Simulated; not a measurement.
A 54-atom cell of Cu on the Mo site in bcc Mo, charge 0, off equilibrium (a step of a relaxation). These are PBE, PAW (plane waves to 420 eV) values and carry that method's errors. 4×4×4 shifted k-points, no spin polarisation. The relaxation began from host sites. No random moves were made, so the site's symmetry is held.

```
54
Lattice="9.482 0.000 0.000 0.000 9.482 0.000 0.000 0.000 9.482" Properties=species:S:1:pos:R:3 pbc="T T T"
Cu     0.000     0.000     0.000
Mo     1.616     1.616     1.616
Mo     0.000     0.000     3.063
Mo     1.568     1.568     4.741
Mo     0.000     0.000     6.420
Mo     1.616     1.616     7.867
Mo     0.000     3.063     0.000
Mo     1.568     4.741     1.568
Mo     0.000     3.160     3.160
Mo     1.566     4.741     4.741
Mo     0.000     3.160     6.323
Mo     1.568     4.741     7.915
Mo     0.000     6.420     0.000
Mo     1.616     7.867     1.616
Mo     0.000     6.323     3.160
Mo     1.568     7.915     4.741
Mo     0.000     6.323     6.323
Mo     1.616     7.867     7.867
Mo     3.063     0.000     0.000
Mo     4.741     1.568     1.568
Mo     3.160     0.000     3.160
Mo     4.741     1.566     4.741
Mo     3.160     0.000     6.323
Mo     4.741     1.568     7.915
Mo     3.160     3.160     0.000
Mo     4.741     4.741     1.566
Mo     3.170     3.170     3.170
Mo     4.741     4.741     4.741
Mo     3.170     3.170     6.312
Mo     4.741     4.741     7.916
Mo     3.160     6.323     0.000
Mo     4.741     7.915     1.568
Mo     3.170     6.312     3.170
Mo     4.741     7.916     4.741
Mo     3.170     6.312     6.312
Mo     4.741     7.915     7.915
Mo     6.420     0.000     0.000
Mo     7.867     1.616     1.616
Mo     6.323     0.000     3.160
Mo     7.915     1.568     4.741
Mo     6.323     0.000     6.323
Mo     7.867     1.616     7.867
Mo     6.323     3.160     0.000
Mo     7.915     4.741     1.568
Mo     6.312     3.170     3.170
Mo     7.916     4.741     4.741
Mo     6.312     3.170     6.312
Mo     7.915     4.741     7.915
Mo     6.323     6.323     0.000
Mo     7.867     7.867     1.616
Mo     6.312     6.312     3.170
Mo     7.915     7.915     4.741
Mo     6.312     6.312     6.312
Mo     7.867     7.867     7.867
```

Problem. Which atoms (counted from 1) feel the largest forces, and how much energy is released from this frame to the end of the relaxation?

Solution. 
| atom | Fx | Fy | Fz | size (eV/Å) |
|---|---|---|---|---|
| Mo3 | 0.00 | 0.00 | 0.74 | 0.74 |
| Mo5 | 0.00 | 0.00 | -0.74 | 0.74 |
| Mo7 | 0.00 | 0.74 | 0.00 | 0.74 |
| Mo13 | 0.00 | -0.74 | 0.00 | 0.74 |
| Mo19 | 0.74 | 0.00 | 0.00 | 0.74 |
| Mo37 | -0.74 | 0.00 | 0.00 | 0.74 |
From this frame to the end, the energy falls by 0.27 eV. This step overshot and lies above the start in energy: from the host sites, the whole relaxation releases only 0.08 eV.
